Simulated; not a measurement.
Step by step: energy of the reaction between neutral defects in AlN (wurtzite, P6₃mc)

Subject: the energy of the reaction between neutral defects in AlN (wurtzite, P6₃mc). Reaction: cell B + Al (fcc) → cell A. The sign is products less reactants.

A: a supercell of 72 sites of AlN (wurtzite, P6₃mc) with Fe off the lattice sites (3 N at 2.01 Å and 6 Al at 2.26–2.33 Å); spin state with PBE: net moment 2.0 μB a cell.

B: a supercell of 72 sites of AlN (wurtzite, P6₃mc) with Fe on an Al site (4 N at 1.96–1.98 Å); an odd number of electrons; spin state with PBE: net moment 5.0 μB a cell.

Setting: static, neutral cells (PAW) whose structures rest at the PBE level. The program runs with its default PAW set. Other levels take these structures. The lattices are those relaxed with PBE, so at other levels the solids can be strained, which adds to the spread. Larger cells are relaxed from a start prepared with the learned potential CHGNet, on a coarser mesh till forces fall under 0.03 eV/Å, which some starts already meet. A dispersion term (D3(BJ), or D4 for r2SCAN) was computed beside these levels and is taken off wherever the name lacks it. The d electrons get no Hubbard U. Spin states are those reached from the starting moments, not proven ground states. Cell A has symmetry P3m1 within 0.02 Å and got no random move, so less symmetric positions, which may lie lower, weren't tried. Cell B has symmetry P3m1 within 0.02 Å and got no random move, so less symmetric positions, which may lie lower, weren't tried.

Total energies of the cells in eV, at zero smearing width. They compare only within one column; the weights balance every element.

| cell | atoms | weight | r2SCAN | LDA |
|---|---|---|---|---|
| A: AlN:Fe_i | 73 | +1 | -37904.37852 | -36448.08600 |
| B: AlN:Fe_Al | 72 | −1 | -37367.16433 | -35936.77805 |
| Al (fcc) | 1 | −1 | -540.40590 | -512.87146 |

r2SCAN: (-37904.37852) − (-37367.16433) − (-540.40590) = 3.192 eV.

LDA: (-36448.08600) − (-35936.77805) − (-512.87146) = 1.564 eV.

What follows from the r2SCAN value: Per mole of the reaction as written, 3.192 eV × 96.485 = 308.0 kJ.
